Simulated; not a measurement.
The reference is TiN in the rock salt structure (space group Fm-3m, No. 225; a = 4.248 Å; relaxed with 0.1 eV smearing). Axes: x, y, z lie along the cube axes.

The values are results of PBE (plane waves to 420 eV, PAW, spin-orbit coupling left out), not measurements.

The change: uniaxial strain ε_zz = +1.11 %, all other strain components held at zero, atoms relaxed at fixed cell.

### Question
Estimate the effect on the stress and energy relative to the base.

### Answer
The stress (xx, yy, zz, yz, xz, xy; compression positive) is (-1.4, -1.4, -6.0, 0.0, 0.0, 0.0) GPa; the energy grows by 2.0 meV/atom.

No phonon test of stability was made. The final runs are not spin-polarised. An odd electron count without spin: TiN.

The program is an electronic-structure code.
